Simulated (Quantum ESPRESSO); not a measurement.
Input and output of a self-consistent single point for FeS2 (Pnnm, 6 atoms in the cell) (Quantum ESPRESSO).

Level of theory: RPBE, PSlibrary ultrasoft (PBE) pseudopotentials (plane waves; Quantum ESPRESSO).

```
FeS2
1.0
    4.44460     0.00000     0.00000
    0.00000     5.42460     0.00000
    0.00000     0.00000     3.38640
Fe S
2 4
Direct
  0.00000   0.00000   0.00000
  0.50000   0.50000   0.50000
  0.20040   0.37870   0.00000
  0.79960   0.62130   0.00000
  0.70040   0.12130   0.50000
  0.29960   0.87870   0.50000
```
Moments meant for the start (each program seeds them in its own way; μB, in the order of the atoms Fe Fe S S S S): 4.0 4.0 0.0 0.0 0.0 0.0.

Reference input (self-consistent single point, DFT, PBE, plane waves, PSlibrary ultrasoft (PBE) pseudopotentials): ecutwfc = 55 Ry; ecutrho = 330 Ry; occupations = smearing; smearing = gauss; degauss = 0.0073499 Ry; nspin = 2; potentials = {Fe: Fe.pbe-n-rrkjus_psl.1.0.0.UPF, S: S.pbe-n-rrkjus_psl.1.0.0.UPF}; K_POINTS = automatic 5 4 6 0 0 0; conv_thr = 1e-10 Ry; mixing_beta = 0.2. This run's input differs from it in these lines:

```diff
@@ -18,2 +18,3 @@
   starting_magnetization(1) = 0.500,
+  input_dft = 'rpbe',
 /
```

The program printed (abridged):

```
     Self-consistent Calculation

     iteration #  1     ecut=    55.00 Ry     beta= 0.20

     Threshold (ethr) on eigenvalues was too large:
     Diagonalizing with lowered threshold

     total energy              =    -206.42280477 Ry
     estimated scf accuracy    <       0.18479993 Ry

     total magnetization       =     3.18 Bohr mag/cell
     absolute magnetization    =     4.33 Bohr mag/cell

     iteration #  2     ecut=    55.00 Ry     beta= 0.20

     total energy              =    -206.46985139 Ry
     estimated scf accuracy    <       0.12522095 Ry

     total magnetization       =     2.89 Bohr mag/cell
   [... lines left out ...]
     estimated scf accuracy    <          2.0E-09 Ry

     total magnetization       =     0.00 Bohr mag/cell
     absolute magnetization    =     0.00 Bohr mag/cell

     iteration # 23     ecut=    55.00 Ry     beta= 0.20

     Magnetic moment per site  (integrated on atomic sphere of radius R)
     atom   1 (R=0.208)  charge=  6.0751  magn=  0.0000
     atom   2 (R=0.208)  charge=  6.0751  magn=  0.0000
     atom   3 (R=0.206)  charge=  3.5771  magn= -0.0000
     atom   4 (R=0.206)  charge=  3.5771  magn= -0.0000
     atom   5 (R=0.206)  charge=  3.5771  magn= -0.0000
     atom   6 (R=0.206)  charge=  3.5771  magn= -0.0000
     End of self-consistent calculation

     the Fermi energy is    11.4990 ev

!    total energy              =    -206.59821619 Ry
     estimated scf accuracy    <          2.5E-11 Ry
     smearing contrib. (-TS)   =      -0.00000000 Ry
     internal energy E=F+TS    =    -206.59821619 Ry

     total magnetization       =     0.00 Bohr mag/cell
     absolute magnetization    =     0.00 Bohr mag/cell

     convergence has been achieved in  23 iterations

     Forces acting on atoms (cartesian axes, Ry/au):

     atom    1 type  1   force =     0.00000000    0.00000000    0.00000000
     atom    2 type  1   force =     0.00000000    0.00000000    0.00000000
     atom    3 type  2   force =     0.00925407   -0.00706848    0.00000000
     atom    4 type  2   force =    -0.00925407    0.00706848    0.00000000
   [... lines left out ...]

     Total force =     0.023290     Total SCF correction =     0.000005

          total   stress  (Ry/bohr**3)                   (kbar)     P=       28.01
   0.00021080   0.00000000   0.00000000           31.01        0.00        0.00
   0.00000000   0.00017033   0.00000000            0.00       25.06        0.00
   0.00000000   0.00000000   0.00019008            0.00        0.00       27.96

   JOB DONE.
```

The run converged in 23 iterations. Against the reference run the pressure goes from -0.31 to 2.80 GPa, the largest force goes from 0.379 to 0.299 eV/Å and the gap on the mesh goes from 0.833 to 0.854 eV.

The starting cell comes from a database of published, mostly measured structures (it also holds non-ambient and calculated ones), without a prior relaxation at this level. The starting moments vanished: the run ended non-magnetic, as expected for marcasite, whose Fe(II) is low-spin d⁶.

Cost on one core of a shared machine: roughly 3 min.
